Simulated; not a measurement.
# KTaO3, point defects

Base system: a 10-atom supercell of KTaO3 in the cubic perovskite structure (space group Pm-3m, No. 221; a = 3.985 Å) at its relaxed geometry.

One neutral defect a cell, atoms relaxed at fixed cell. Displacements are counted after removing any rigid shift of the host as a whole.

Level of theory: PBEsol/PAW, no SOC.

| variant | pressure | largest displacement of a host atom from its site in the perfect cell |
|---|---|---|
| perfect supercell | 0.0 GPa | – |
| O vacancy, symmetric start | 0.8 GPa | 0.06 Å |
| Ta on a K site (antisite), symmetric start | -2.4 GPa | 0.00 Å |
| O on a K site (antisite) | (withheld) | (withheld) |

Problem. Complete the table.

Solution. 
- O on a K site (antisite), pressure: -1.5 GPa
- O on a K site (antisite), largest displacement of a host atom from its site in the perfect cell: 0.12 Å

The magnetic state is the one reached from the starting moments; the real material's order can differ, and small cells can't hold many antiferromagnetic ones. The cell is small, so the values are those of an ordered compound at a high defect concentration; dilute-limit values will differ. The mesh was chosen for an insulator and is coarse for the gapless case. Defects with a symmetric start kept the site's symmetry and may sit on a saddle; for Ta on a K site this symmetry fixes every atom, so its 0.00 Å says nothing about how the lattice would relax. The O antisite started slightly shaken, and its O atom moved well off the K site. No Hubbard U is applied, and correlation can decide whether such a compound is a metal.
